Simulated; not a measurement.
Consider the energy of the reaction as written. Reaction: cell B → cell A. The sign is products less reactants.

Cell A: a periodic cell of fourfold-bonded carbon with many stacking faults parallel to diamond's (111) planes, so that cubic and hexagonal stacking mix throughout the cell, composition C48, 5.5 Å² in cross-section and 49.8 Å long, its in-plane vectors held at the host's; spin state with PBE: run without spin, k-point mesh 10×10×1.
```
C
1.0
    2.52549     0.00000     0.00000
   -1.26275     2.18714     0.00000
    0.00000     0.00000    49.81891
C
48
Direct
  0.00000   0.00000   0.99971
  0.33333   0.66667   0.01013
  0.33333   0.66667   0.04163
  0.00000   0.00000   0.05204
  0.00000   0.00000   0.08306
  0.66667   0.33333   0.09341
  0.66667   0.33333   0.12445
  0.33333   0.66667   0.13480
  0.33333   0.66667   0.16581
  0.00000   0.00000   0.17624
  0.00000   0.00000   0.20771
  0.33333   0.66667   0.21821
  0.33333   0.66667   0.24965
  0.00000   0.00000   0.26016
  0.00000   0.00000   0.29162
  0.33333   0.66667   0.30205
  0.33333   0.66667   0.33304
  0.66667   0.33333   0.34346
  0.66667   0.33333   0.37496
  0.33333   0.66667   0.38538
  0.33333   0.66667   0.41637
  0.00000   0.00000   0.42680
  0.00000   0.00000   0.45826
  0.33333   0.66667   0.46877
  0.33333   0.66667   0.50021
  0.00000   0.00000   0.51072
  0.00000   0.00000   0.54216
  0.33333   0.66667   0.55266
  0.33333   0.66667   0.58413
  0.00000   0.00000   0.59456
  0.00000   0.00000   0.62557
  0.66667   0.33333   0.63593
  0.66667   0.33333   0.66694
  0.33333   0.66667   0.67735
  0.33333   0.66667   0.70886
  0.66667   0.33333   0.71928
  0.66667   0.33333   0.75027
  0.00000   0.00000   0.76069
  0.00000   0.00000   0.79219
  0.66667   0.33333   0.80261
  0.66667   0.33333   0.83362
  0.33333   0.66667   0.84397
  0.33333   0.66667   0.87501
  0.00000   0.00000   0.88536
  0.00000   0.00000   0.91638
  0.66667   0.33333   0.92679
  0.66667   0.33333   0.95830
  0.00000   0.00000   0.96871
```

Cell B: perfect, unstrained diamond (Fd-3m) in a cell of composition C48, 3.50 g/cm³, with its long axis along [111]; spin state with PBE: run without spin, k-point mesh 10×10×1.
```
CELL_PARAMETERS angstrom
      2.52549     0.00000     0.00000
     -1.26275     2.18714     0.00000
      0.00000     0.00000    49.48933
ATOMIC_POSITIONS crystal
  C  0.00000 0.00000 0.00000
  C  0.33333 0.66667 0.01042
  C  0.33333 0.66667 0.04167
  C  0.66667 0.33333 0.05208
  C  0.66667 0.33333 0.08333
  C  0.00000 0.00000 0.09375
  C  0.00000 0.00000 0.12500
  C  0.33333 0.66667 0.13542
  C  0.33333 0.66667 0.16667
  C  0.66667 0.33333 0.17708
  C  0.66667 0.33333 0.20833
  C  0.00000 0.00000 0.21875
  C  0.00000 0.00000 0.25000
  C  0.33333 0.66667 0.26042
  C  0.33333 0.66667 0.29167
  C  0.66667 0.33333 0.30208
  C  0.66667 0.33333 0.33333
  C  0.00000 0.00000 0.34375
  C  0.00000 0.00000 0.37500
  C  0.33333 0.66667 0.38542
  C  0.33333 0.66667 0.41667
  C  0.66667 0.33333 0.42708
  C  0.66667 0.33333 0.45833
  C  0.00000 0.00000 0.46875
  C  0.00000 0.00000 0.50000
  C  0.33333 0.66667 0.51042
  C  0.33333 0.66667 0.54167
  C  0.66667 0.33333 0.55208
  C  0.66667 0.33333 0.58333
  C  0.00000 0.00000 0.59375
  C  0.00000 0.00000 0.62500
  C  0.33333 0.66667 0.63542
  C  0.33333 0.66667 0.66667
  C  0.66667 0.33333 0.67708
  C  0.66667 0.33333 0.70833
  C  0.00000 0.00000 0.71875
  C  0.00000 0.00000 0.75000
  C  0.33333 0.66667 0.76042
  C  0.33333 0.66667 0.79167
  C  0.66667 0.33333 0.80208
  C  0.66667 0.33333 0.83333
  C  0.00000 0.00000 0.84375
  C  0.00000 0.00000 0.87500
  C  0.33333 0.66667 0.88542
  C  0.33333 0.66667 0.91667
  C  0.66667 0.33333 0.92708
  C  0.66667 0.33333 0.95833
  C  0.00000 0.00000 0.96875
```

Plane-wave PAW calculations with the program, its default PAW set, cutoff 420 eV, 500 eV for r2SCAN. The structures are at rest with PBE, within the held lattices; other levels are single points on them. HSE06 runs on coarser k-point meshes, mended by the PBE difference between the two meshes. Neutral cells; Fermi-Dirac smearing of at most 0.05 eV in the solids, energies taken to zero width. The lattices are those relaxed with PBE or held as stated, so at other levels the solids can be strained, which adds to the spread. Larger cells are relaxed from a start prepared with the learned potential CHGNet, on a coarser mesh till forces fall under 0.03 eV/Å, which some starts already meet. A dispersion term (D3(BJ), or D4 for r2SCAN) was computed beside these levels and is taken off wherever the name lacks it. Nuclei at rest; no vibrational terms. No structure search was made; lower ones may exist. Values are for these cell sizes. Cell A has symmetry P3m1 and got no random move, so less symmetric positions, which may lie lower, weren't tried.

Give the value at the level HSE06.

0.67 eV, for cell B → cell A.

How does the value move with the functional?


```tsv
Functional	value (eV)	less HSE06
PBE	0.52	-0.15
r2SCAN	0.63	-0.04
```

The levels span 0.15 eV, from PBE (0.52) to HSE06 (0.67).
